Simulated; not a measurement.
The parent structure is BP in the zinc blende structure (space group F-43m, No. 216; a = 4.537 Å).

Computed with DFT with r2SCAN, PAW potentials and a 500 eV plane-wave cutoff, spin-orbit coupling left out.

For the base:

* **Smallest direct gap**: 3.60 eV

One thing is altered: an isotropic linear strain of +3.28 %, atoms relaxed at fixed cell.

Q: What does the calculation give for the mean gap deformation potential ΔEg/Δln V (Eg being the fundamental gap, which is indirect, from Γ to a point between Γ and X) and smallest direct gap after the change?

A: The mean gap deformation potential ΔEg/Δln V amounts to +1.4 eV, as the indirect gap widens from 1.41 eV to 1.54 eV; the smallest direct gap drops by 0.126 eV, from 3.60 eV to 3.48 eV.

Gaps are Kohn–Sham eigenvalue differences; semilocal functionals usually give less than the measured gap. No phonon test of stability was made.
